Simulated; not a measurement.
**BAs, element substitutions**

Start from BAs in the zinc blende structure (space group F-43m, No. 216; a = 4.8094 Å).

Each row replaces one element on all its sites; cell and atoms are relaxed.

Computed with PBE (PAW, no spin-orbit coupling), earlier PAW set.

| case | band gap | shortest interatomic distance |
|---|---|---|
| base | 1.21 eV | 3.935 bohr |
| B → Ir | zero | 4.514 bohr |
| As → Bi | 0.14 eV | 4.520 bohr |
| B → Si | zero | 4.690 bohr |

Spin-orbit coupling, missing from the scalar runs, can matter with Bi. No phonon test of stability was made. As relaxed here, IrAs, BiB and SiAs are hypothetical phases, not in the database extracts checked. All final runs are without spin polarisation. An odd electron count without spin: SiAs. A zero or small gap of BiB can be the functional's error rather than a property of the material.
